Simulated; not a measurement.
# O vacancy (beta Ga2O3 host)

Calculation: PBE, PAW (plane waves to 420 eV). The supercell holds 160 host sites (1×4×2 repeats of a cell of 20 atoms), with a Γ-point k-point sampling for the final energies. Site at the start: the O(1) site (x = 0.163, z = 0.109 in the 20-atom cell). Finite-size correction: monopole term and site-potential alignment. Dielectric constants: PBE linear response of the host. Host gap at this level: 2.01 eV. Zone-centre sampling of a cell this small can put levels off by half an eV or more. Levels are measured in PBE's own, too narrow, gap. Spin–orbit coupling is left out. Each state is the lowest found from its start.

Formation energies E_f are given with the Fermi level at the valence-band maximum. Chemical conditions: Ga-rich (Δμ(O) = -3.04 eV; only phases computed here count, gases as isolated molecules at 0 K); O-rich (Δμ(O) = 0.00 eV; only phases computed here count, gases as isolated molecules at 0 K). Reference phases: O: O2 molecule in a box.

Charges with a result: +2, +1, 0, −1. Others weren't obtained, and one of them could lie lower, also by skipping a charge.

```
charge         moment (μB)  point group  largest move off a lattice site (Å)  image correction with alignment (eV)  E_f, Ga-rich (eV)  E_f, O-rich (eV)
------  ------------------  -----------  -----------------------------------  ------------------------------------  -----------------  ----------------
+2      not spin-polarised           Cs                                 1.01                                  0.38              -2.24              0.79
+1*               quenched            –                                 1.00                                     –                  –                 –
0*      not spin-polarised           Cs                                 0.93                                     –                  –                 –
−1*             fractional            –                                 0.32                                     –                  –                 –
```

* At this level the carrier isn't localised at the defect: at charge +1 electrons occupy the conduction band; at charge 0 electrons occupy the conduction band; at charge −1 electrons occupy the conduction band. Such a state gets no level here. That doesn't make the vacancy a shallow donor: calculations generally find it to be a deep one, and each charge was relaxed from one start only, so charges +1 and 0 may have missed a lower state with electrons held at the vacancy.

Point groups are those of the whole cell at tolerances of 0.03 and 0.1 Å ("near" where only the looser one holds); none is given for unsettled states.

Starting moments that weren't kept: charge +1 began with 1 μB and ended with 0.0.

Flagged in the runs: a host whose relaxation on this sampling wasn't shown to rest, a strain field that reaches the edge of the cell, zone-centre sampling.

All states together cost about 120 core-minutes (a rough figure).
